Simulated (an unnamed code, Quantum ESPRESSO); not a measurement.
## One structure in several programs: Cs2O2 (Cmcm, 4 atoms in the cell)

Self-consistent single point, without spin polarisation. Despite the formula this is no peroxide: the O atoms stand far apart, with no O–O bond.

```xyz
4
Lattice="2.0487 -6.2575 0.0000 2.0487 6.2575 0.0000 0.0000 0.0000 4.4742" Properties=species:S:1:pos:R:3 pbc="T T T"
Cs     2.0487    -1.5651     3.3557
Cs     2.0487     1.5651     1.1186
O      2.0487    -4.7955     3.3557
O      2.0487     4.7955     1.1186
```

Shared settings, as the unnamed code writes them: kpoints.mp_grid.grid = 6 6 5; scf.occupations.method = fermi_dirac; scf.occupations.width = 0.1 eV. Potentials and cutoffs stand in the table.

```json
[
 {"code": "Quantum ESPRESSO", "model": "LDA (PZ), GBRV 1.5 ultrasoft (LDA) pseudopotentials", "pressure (GPa)": "-4.78", "largest force (eV/Å)": "0.105", "cutoff": "40 Ry"},
 {"code": "unnamed code", "model": "LDA (PW92), PAW files made with PBE", "pressure (GPa)": "-4.86", "largest force (eV/Å)": "0.104", "cutoff": "default"}
]
```

Size of the force on each atom (eV/Å): Sizes of forces hide their directions.

```
code                Cs1    Cs2     O3     O4
----------------  -----  -----  -----  -----
Quantum ESPRESSO  0.022  0.022  0.105  0.105
unnamed           0.023  0.023  0.104  0.104
```

No clean gap comes from Quantum ESPRESSO and the unnamed code: levels at the Fermi energy touch, overlap or are partly filled at this smearing. This holds for the state without spin polarisation. With only one Cs per O in the formula, the unbonded O has a hole in its 2p shell, so a magnetic state may lie lower and was not tried.

The spread over the programs that give each value: pressure within 0.08 GPa; largest force within 0.001 eV/Å.

The unnamed code's pressure is given at a fixed set of plane waves, as the other plane-wave codes print theirs; with its correction for the finite basis it is -4.68 GPa. The same LDA comes in different parametrisations, which differ slightly.

On the base mesh (7 7 6) the same programs gave: the unnamed code pressure -4.84 GPa; Quantum ESPRESSO pressure -4.77 GPa.

The starting cell comes from a database of computed structures (which also holds hypothetical and non-ambient phases and stackings), without a prior relaxation at this level. Its lattice was rescaled by a random factor within 2.5 % of one.

Keys are those of the unnamed code.
